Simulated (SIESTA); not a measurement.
SIESTA run on PbTe (I4mm, 2 atoms in the cell): self-consistent single point.

Level of theory: GGA PBE, numerical atomic orbitals DZP, PseudoDojo PBE standard norm-conserving potentials (rewritten from UPF to PSML) in SIESTA.

```
CELL_PARAMETERS angstrom
      0.00000     3.22031     3.22031
      3.22031     0.00000     3.22031
      3.22031     3.22031     0.00000
ATOMIC_POSITIONS crystal
  Te 0.50776 0.50776 0.49224
  Pb 0.00000 0.00000 0.00000
```

Reference input (self-consistent single point, DFT, GGA PBE, numerical atomic orbitals DZP, PseudoDojo PBE standard norm-conserving potentials (rewritten from UPF to PSML)): XC.functional = GGA; XC.authors = PBE; potentials = PseudoDojo PBE standard; PAO.BasisSize = DZP; PAO.EnergyShift = 0.01 Ry; MeshCutoff = 400 Ry; kgrid.MonkhorstPack = 7 7 7; OccupationFunction = FD; ElectronicTemperature = 0.05 eV; MaxSCFIterations = 150; SCF.Mixer.Method = Broyden; SCF.Mixer.Weight = 0.2. This run's input differs from it in these lines:

```diff
@@ -28,5 +28,5 @@
 %block kgrid.MonkhorstPack
-    7   0   0  0.0
-    0   7   0  0.0
-    0   0   7  0.0
+   16   0   0  0.5
+    0  16   0  0.5
+    0   0  16  0.5
 %endblock kgrid.MonkhorstPack
```

Output (repeated stretches shortened):

```
        iscf     Eharris(eV)        E_KS(eV)     FreeEng(eV)     dDmax    Ef(eV) dHmax(eV)
   scf:    1    -4754.532838    -4751.635218    -4751.635219  0.717519 -3.065207  3.506210
   scf:    2    -4751.898387    -4751.773222    -4751.773223  0.032775 -3.129992  2.368422
   scf:    3    -4751.945431    -4751.877991    -4751.877992  0.062414 -3.267976  0.748674
   scf:    4    -4751.889196    -4751.885038    -4751.885038  0.015616 -3.327697  0.019788
   scf:    5    -4751.885088    -4751.885064    -4751.885065  0.000250 -3.326665  0.018343
   scf:    6    -4751.885107    -4751.885087    -4751.885087  0.000566 -3.325163  0.006704
   scf:    7    -4751.885094    -4751.885090    -4751.885091  0.000298 -3.324364  0.001282
   scf:    8    -4751.885091    -4751.885091    -4751.885091  0.000053 -3.324178  0.000426
SCF Convergence by DM+H criterion
max |DM_out - DM_in|         :     0.0000532735
max |H_out - H_in|      (eV) :     0.0004258471
SCF cycle converged after 8 iterations

Using DM_out to compute the final energy and forces

siesta: E_KS(eV) =            -4751.8851

siesta: E_KS - E_eggbox =     -4751.8851

siesta: Atomic forces (eV/Ang):
     1    0.000057    0.000057   -0.085390
     2   -0.000057   -0.000057    0.082949
   Tot    0.000000    0.000000   -0.002441
   Max    0.085390
   Res    0.048600    sqrt( Sum f_i^2 / 3N )
   Max    0.085390    constrained

Stress tensor Voigt[x,y,z,yz,xz,xy] (kbar):      -30.22      -30.22      -31.72       -0.19       -0.19       -0.19
(Free)E + p*V (eV/cell)    -4750.6044
Target enthalpy (eV/cell)    -4751.8851

siesta: Program's energy decomposition (eV):
siesta: FreeEng =     -4751.885091

   [... lines left out ...]
siesta:    -0.018864   -0.000119   -0.000119
siesta:    -0.000119   -0.018864   -0.000119
siesta:    -0.000119   -0.000119   -0.019797

siesta: Cell volume =         66.791783 Ang**3

siesta: Pressure (static):
siesta:                Solid            Molecule  Units
siesta:           0.00020884          0.00022378  Ry/Bohr**3
siesta:           0.01917499          0.02054688  eV/Ang**3
siesta:          30.72171553         32.91973213  kBar
```

The run converged in 8 iterations. Against the reference run the free energy stays essentially unchanged (within 1 meV/atom), the pressure stays at 3.07 GPa, the largest force goes from 0.079 to 0.085 eV/Å and the gap on the mesh goes from 1.103 to 0.881 eV.

The starting cell has typed, rounded lattice constants, without a prior relaxation at this level. Its lattice was rescaled by up to half a per cent. One atom was moved a little off its site on purpose. Spin-orbit coupling is off. Values carry the incompleteness of an atom-centred basis. Another mesh or the band path of this cell gives a smaller gap, so this value is not converged in the mesh.

Cost on one core of a shared machine: roughly 40 s.
